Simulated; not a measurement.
Effective masses and thermopower of GaN (F-43m)

Here is the system:

```yaml
crystal:
  lattice:
    - [0.00000, 2.24907, 2.24907]
    - [2.24907, 0.00000, 2.24907]
    - [2.24907, 2.24907, 0.00000]
  atoms:
    - { symbol: Ga, position: [0.00000, 0.00000, 0.00000] }
    - { symbol: N, position: [0.75000, 0.75000, 0.75000] }
```

Method: PBEsol with spin-orbit coupling, rigid bands (plane waves, PAW). Condition of this run: spin-orbit coupling switched on. Geometry: cell and atoms relaxed with PBEsol.

```json
{
  "band_gap": "1.70 eV",
  "electron conductivity mass (300 K, dilute)": "0.167 mₑ",
  "hole conductivity mass (300 K, dilute)": "0.96 mₑ",
  "effective density of states N_c (300 K)": "1.6e18 cm⁻³",
  "effective density of states N_v (300 K)": "1.2e20 cm⁻³",
  "density_of_states_mass_electrons": "0.163 mₑ",
  "density_of_states_mass_holes": "2.8 mₑ",
  "Seebeck coefficient, n-type 1e19 cm⁻³, 300 K": "-98 μV/K",
  "best n-type power factor at 300 K for τ = 10 fs (best axis; densities from 1e16 to 1e21 cm⁻³ tried, whether or not they can be reached)": "1.52 μW/(cm·K²) at 1e19 cm⁻³",
  "Seebeck coefficient, p-type 1e19 cm⁻³, 300 K": "435 μV/K",
  "best p-type power factor at 300 K for τ = 10 fs (best axis; densities from 1e16 to 1e21 cm⁻³ tried, whether or not they can be reached)": "22 μW/(cm·K²) at 3e20 cm⁻³"
}
```

Rigid bands; masses and Seebeck coefficients take one relaxation time τ for all states and one kind of carrier; polarons and phonon drag are left out.

GaN (F-43m) is not the form stable at room temperature and pressure; it is a metastable, high-pressure, high- or low-temperature or hypothetical form.
